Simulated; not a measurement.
Subject: the formation energy of LaAl7N8 (Cm) from the elements. Reaction: La (P6₃/mmc) + 7 Al (fcc) + 4 N2 (gas) → LaAl7N8 (Cm). A negative value means that the right-hand side lies lower. The value is per atom of the solid.

LaAl7N8 (Cm), 32 atoms in the cell; this is a structure built by hand that this text hasn't matched to a measured one, k-point mesh 6×6×4 on the run's own vectors.
```yaml
crystal:
  lattice:
    - [5.54003, -3.26526, 0.01854]
    - [-5.54003, -3.26526, -0.01854]
    - [-0.03431, 0.00000, -10.41505]
  atoms:
    - { symbol: Al, position: [0.66731, 0.84588, 0.26487] }
    - { symbol: Al, position: [0.82376, 0.66406, 0.49235] }
    - { symbol: N, position: [0.67043, 0.84655, 0.44470] }
    - { symbol: N, position: [0.81458, 0.66784, 0.19563] }
    - { symbol: Al, position: [0.66296, 0.82739, 0.73222] }
    - { symbol: Al, position: [0.84259, 0.66256, 0.01068] }
    - { symbol: N, position: [0.72490, 0.84337, 0.91577] }
    - { symbol: N, position: [0.79205, 0.64068, 0.67003] }
    - { symbol: Al, position: [0.66319, 0.33681, 0.24923] }
    - { symbol: Al, position: [0.82886, 0.17114, 0.50040] }
    - { symbol: N, position: [0.66541, 0.33459, 0.43166] }
    - { symbol: N, position: [0.83195, 0.16805, 0.18365] }
    - { symbol: Al, position: [0.66364, 0.33636, 0.74086] }
    - { symbol: Al, position: [0.84536, 0.15464, 0.98561] }
    - { symbol: N, position: [0.67083, 0.32917, 0.93867] }
    - { symbol: N, position: [0.83157, 0.16843, 0.68494] }
    - { symbol: Al, position: [0.15782, 0.84218, 0.25248] }
    - { symbol: Al, position: [0.32971, 0.67029, 0.48655] }
    - { symbol: N, position: [0.15624, 0.84376, 0.44278] }
    - { symbol: N, position: [0.32876, 0.67124, 0.24071] }
    - { symbol: La, position: [0.15170, 0.84830, 0.76194] }
    - { symbol: La, position: [0.36463, 0.63537, 0.01833] }
    - { symbol: N, position: [0.16610, 0.83390, 0.99336] }
    - { symbol: N, position: [0.34397, 0.65603, 0.67633] }
    - { symbol: Al, position: [0.15412, 0.33269, 0.26487] }
    - { symbol: Al, position: [0.33594, 0.17624, 0.49235] }
    - { symbol: N, position: [0.15345, 0.32957, 0.44470] }
    - { symbol: N, position: [0.33216, 0.18542, 0.19563] }
    - { symbol: Al, position: [0.17261, 0.33704, 0.73222] }
    - { symbol: Al, position: [0.33744, 0.15741, 0.01068] }
    - { symbol: N, position: [0.15663, 0.27510, 0.91577] }
    - { symbol: N, position: [0.35932, 0.20795, 0.67003] }
```

La (P6₃/mmc), 4 atoms in the cell, k-point mesh 18×18×6 on the run's own vectors. Conventional cell: a = 3.769 Å, b = 3.769 Å, c = 12.113 Å, α = 90.00°, β = 90.00°, γ = 120.00°.

Al (fcc, Fm-3m), 1 atom in the cell, k-point mesh 26×26×26 on the run's own vectors. Conventional cell: a = b = c = 4.0416 Å, α = β = γ = 90.00°.

An isolated N2 molecule (singlet) in a box of 11 × 11 × 13 Å.

All numbers come from an electronic-structure code, plane waves with PAW, the program's default PAW set, cutoff 420 eV, 500 eV for r2SCAN. The structures are at rest with PBE; other levels are single points on them. HSE06 runs on coarser k-point meshes, mended by the PBE difference between the two meshes. Some cells are metallic or hold partly filled levels, where a hybrid on a coarse mesh is less sure. Neutral cells; Fermi-Dirac smearing of at most 0.10 eV in the solids, energies taken to zero width. The lattices are those relaxed with PBE, so at other levels the solids can be strained, which adds to the spread. Larger cells are relaxed from a start prepared with the learned potential CHGNet, on a coarser mesh till forces fall under 0.03 eV/Å, which some starts already meet. A dispersion term (D3(BJ), or D4 for r2SCAN) was computed beside these levels and is taken off wherever the name lacks it. Nuclei at rest; no vibrational terms. Cells are local rest points, mostly with their start's symmetry. The runs are scalar-relativistic, without spin-orbit coupling.

**Question.** Predict the value from r2SCAN.

**Answer.** -1.42 eV/atom, for La (P6₃/mmc) + 7 Al (fcc) + 4 N2 (gas) → LaAl7N8 (Cm).

**Question.** What do the other levels give, and how wide is the spread?

**Answer.** 
```csv
Functional,value (eV/atom),less r2SCAN
HSE06,-1.30,0.12
```

The levels shown span 0.12 eV/atom, from r2SCAN (-1.42) to HSE06 (-1.30).
